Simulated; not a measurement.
Cell and atoms of molten Hf$_{18}$O$_{35}$N: The frame is taken from the liquid, at a set temperature of 3300 K (mean kinetic temperature of the stretch 3194 K), run with the CHGNet potential and a short-range wall. O and N atoms were pushed apart under 1.9 Å during the dynamics, to hinder bonds among them. The volume is set by the preparation, not predicted. It is a model cell: composition and starting density were chosen by hand, and all elements were melted together. Formal charges leave 1 hole over. Levels lie close to the Fermi energy in this frame, and no moments were tried. The stretch lasted under a few ps.

```xyz
54
Lattice="8.8679 0.0000 0.0000 0.0000 8.8679 0.0000 0.0000 0.0000 8.8679" Properties=species:S:1:pos:R:3 pbc="T T T"
Hf     8.2861     4.8599     4.4302
Hf     1.7439     3.4537     0.1237
Hf     0.7433     1.9512     2.6433
Hf     3.2557     0.4868     7.5281
Hf     6.7292     0.8160     4.1536
Hf     3.2925     1.2969     4.6389
Hf     5.1134     6.3407     4.5078
Hf     7.3995     5.9198     7.2991
Hf     7.1104     4.4826     1.6987
Hf     0.5222     8.4574     5.8216
Hf     2.4382     6.4816     7.5154
Hf     2.6619     4.6011     3.7163
Hf     8.1517     2.3535     7.1857
Hf     4.3497     2.7848     1.7338
Hf     4.7394     3.9499     6.6485
Hf     6.9790     8.8281     0.6562
Hf     4.1623     6.9245     1.5289
Hf     1.2488     7.6923     2.6561
O      2.6918     7.6944     6.1011
O      4.9293     1.5008     3.3789
O      5.8071     8.0739     2.1230
O      3.5960     3.1810     8.2982
O      0.7962     4.0154     5.3027
O      2.6190     4.9302     1.1627
O      5.2140     8.1751     4.7503
O      1.5234     4.6297     7.4698
O      7.7573     2.3080     3.6392
O      6.7993     1.0656     8.1596
O      2.8972     0.0808     2.6648
O      4.9337     4.9550     1.8680
O      7.5932     6.3152     5.5523
O      1.7748     7.5737     0.5166
O      3.7436     6.8010     3.3970
O      4.6683     1.4882     6.5726
O      7.4288     7.1913     8.7954
O      4.3862     7.6858     8.3411
O      0.6562     6.6421     7.1173
O      4.0808     3.3787     4.8341
O      1.1607     1.0652     7.0439
O      0.0586     2.5716     0.8048
O      5.4186     5.8047     6.7808
O      7.1228     3.7914     6.5452
O      8.4680     8.2932     4.0397
O      3.5135     5.4535     5.7263
O      2.5274     2.6453     2.9461
O      0.6365     4.4083     2.9296
O      2.5844     1.4880     0.4171
O      6.0250     2.6201     0.9543
O      7.7471     0.6610     5.8929
O      1.4101     0.9627     4.4760
O      7.7442     4.7542     0.0644
O      6.3932     5.0531     3.5945
O      1.2482     6.3303     3.9596
N      8.6495     0.4647     1.8856
```

The numbers are results of PBE, scalar-relativistic without spin-orbit coupling (plane waves to 420 eV, PAW), not measurements. Sampling: the zone centre alone; Fermi-Dirac width 0.1 eV; no spin polarisation, though the count of electrons is odd. One k-point is coarse where levels lie close to the Fermi energy, as here: forces can move by some tenths of an eV/Å on a denser mesh.

Problem. What static pressure (without the ions' kinetic part) does the frame have on this sampling and cutoff?

Solution. 7.35 GPa

Problem. Which atoms bear the largest forces, and how large is the r.m.s. force component?

Solution. O28 (7.61 eV/Å along [0.17, 0.68, -0.72]), Hf7 (6.72 eV/Å along [0.47, -0.01, 0.88]), O19 (6.13 eV/Å along [-0.01, 0.98, -0.18]), Hf16 (6.03 eV/Å along [0.19, -0.27, 0.94]), O37 (5.79 eV/Å along [-0.76, 0.59, -0.29]), Hf18 (5.76 eV/Å along [0.05, 0.72, -0.70]), Hf9 (5.63 eV/Å along [-0.47, -0.83, 0.31]), O31 (5.51 eV/Å along [0.10, 0.48, -0.87]). The r.m.s. component is 2.20 eV/Å.
